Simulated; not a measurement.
# Short convergence ladders for a (111) slab of HfO2 (cut from a parent of space group no. 225; 9 atoms in the cell)

```
CELL_PARAMETERS angstrom
      3.58133     0.00000     0.00000
      1.79066     3.10152     0.00000
      0.00000     0.00000    21.31030
ATOMIC_POSITIONS crystal
  Hf 0.66667 0.66667 0.36278
  Hf 0.00000 0.00000 0.50000
  Hf 0.33333 0.33333 0.63722
  O  0.33333 0.33333 0.32848
  O  0.00000 0.00000 0.39709
  O  0.66667 0.66667 0.46570
  O  0.33333 0.33333 0.53431
  O  0.00000 0.00000 0.60291
  O  0.66667 0.66667 0.67152
```

Base method: PBE (plane waves, PAW).

Base settings: basis.ecutwfc = 420 eV; kpoints.mp_grid.grid = 7 7 1; hamiltonian.xc = pbe; hamiltonian.pseudopotentials = {kind: paw} (the program's default PAW files); scf.occupations.method = fermi_dirac; scf.occupations.width = 0.02 eV.

The count of work is k-points × plane waves × bands × iterations; it is no time. 

**The vacuum**

The mesh stays at the base's, so the ladder's end is converged at best in this setting alone.

Only quantities that move along the ladder and can be compared are tabulated.

```csv
vacuum between outermost atoms (Å),free energy less the last step's (meV/atom),largest difference of a force vector from the last step's (eV/Å),gap on the mesh (eV),count of work / last
3.0,-14.08,0.209,4.210,0.31
4.0,-2.53,0.033,4.258,0.30
5.0,-0.61,0.006,4.257,0.37
6.0,-0.11,0.001,4.257,0.36
7.0,0.00,0.000,4.257,0.39
8.0,-0.02,0.000,4.257,0.41
10.0,0.04,0.000,4.257,0.46
12.0,-0.01,0.000,4.257,0.52
14.0,0.03,0.000,4.257,0.57
17.0,-0.03,0.000,4.257,0.65
20.0,-0.05,0.000,4.257,0.73
25.0,-0.02,0.000,4.257,0.87
30.0,0.00,0.000,4.257,1.0
```

Smallest vacuum between outermost atoms (Å) that holds the forces within 0.01 eV/Å of the last step, with all finer ones: 5.0, at 0.37 of the last step's count of work; the step before is off by 0.033 eV/Å.

Smallest vacuum between outermost atoms (Å) that holds the free energy within 2 meV/atom of the last step, with all finer ones: 5.0, at 0.37 of the last step's count of work; the step before is off by 2.5 meV/atom.

Smallest vacuum between outermost atoms (Å) that holds the gap on the mesh within 0.01 eV of the last step, with all finer ones: 4.0, at 0.30 of the last step's count of work; the step before is off by 0.047 eV.

**The plane-wave cutoff**

The mesh stays at the base's, so the ladder's end is converged at best in this setting alone.

Only quantities that move along the ladder and can be compared are tabulated.

| basis.ecutwfc | free energy less the last step's (meV/atom) | largest difference of a force vector from the last step's (eV/Å) | gap on the mesh (eV) | count of work / last |
|---|---|---|---|---|
| 210 eV | 4776.70 | 0.222 | 3.824 | 0.14 |
| 250 eV | 1505.63 | 0.067 | 4.135 | 0.18 |
| 295 eV | 382.01 | 0.068 | 4.288 | 0.18 |
| 355 eV | 59.42 | 0.034 | 4.249 | 0.25 |
| 420 eV | 5.70 | 0.002 | 4.257 | 0.31 |
| 505 eV | 1.18 | 0.000 | 4.258 | 0.42 |
| 630 eV | 0.50 | 0.000 | 4.258 | 0.65 |
| 840 eV | 0.00 | 0.000 | 4.258 | 1.0 |

Coarsest basis.ecutwfc that holds the forces within 0.005 eV/Å of the last step, with all finer ones: 420 eV, at 0.31 of the last step's count of work; the step before is off by 0.034 eV/Å.

Coarsest basis.ecutwfc that holds the free energy within 5 meV/atom of the last step, with all finer ones: 505 eV, at 0.42 of the last step's count of work; the step before is off by 5.7 meV/atom.

Coarsest basis.ecutwfc that holds the gap on the mesh within 0.02 eV of the last step, with all finer ones: 355 eV, at 0.25 of the last step's count of work; the step before is off by 0.030 eV.

On the base run: the starting cell has typed, rounded lattice constants, without a prior relaxation at this level. The slab is cut from that crystal, and its faces are unrelaxed. Its lattice was rescaled by up to half a per cent. Spin-orbit coupling is off. Spin polarisation is off, though cut faces can carry moments; a gap of a slab can lie between surface states.

Left out of this page: 1 run of the series outside the window shown, repeating another row's setting, or not comparable.

Keys are those of the program.
